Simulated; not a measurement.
**InP under a change: x(As) = 0.75, 8 atoms, Cm**

Consider InP in the zinc blende structure (space group F-43m, No. 216; a = 5.878 Å).

The other end (x = 1) is InAs in the zinc blende structure (space group F-43m, No. 216): 28.20 Å³/atom, gap zero.

It is then changed as follows: As replaces 75.0 % of the P, ordered in a cell of 8 atoms (starting symmetry Cm) and fully relaxed.

The values are results of PBEsol, no spin-orbit coupling, not measurements. Γ-centred 8×8×5 mesh, Fermi–Dirac width 0.05 eV, for the changed cell.

The volume per atom grows by 2.07 Å³ (25.39 Å³ → 27.46 Å³) and the density goes up by 0.637 g/cm³ to 5.40 g/cm³. The shortest interatomic distance rises by 0.0074 Å to 2.553 Å and the band gap goes from 0.57 eV to zero. The mixing energy comes out as 0.00 eV/atom (to 0.01 eV only: unlike meshes or grids) and the deviation of the volume from the linear (Vegard-type) interpolation is -0.1 %. The mean first-shell distances is P–In 2.566 Å (end compound 2.545 Å), As–In 2.629 Å (end compound 2.636 Å).

Final structure:

```xyz
8
Lattice="7.0756 -2.1332 0.0000 7.0756 2.1332 0.0000 -1.2875 0.0000 7.2772" Properties=species:S:1:pos:R:3 pbc="T T T"
As     3.8691     0.0000     3.2063
As    10.2885     0.0000     6.8016
P     -0.0088     0.0000     4.9972
As     7.7193     0.0000     1.3692
In    -1.2621     0.0000     7.2313
In     6.4555     0.0000     3.6926
In    10.3111     0.0000     1.8189
In     2.5035     0.0000     5.4497
```

Cost of the whole job for the changed cell (relaxation, final SCF and bands): about 5 core-minutes (a rough figure).

Each cell is one ordered arrangement of few atoms, which overstates ordering effects compared with a random alloy. No phonon test of stability was made. All final runs are without spin polarisation. Gaps under 0.05 eV, about the width of the smearing, are given as zero. A zero or small gap of In4As3P and InAs can be the functional's error rather than a property of the material.
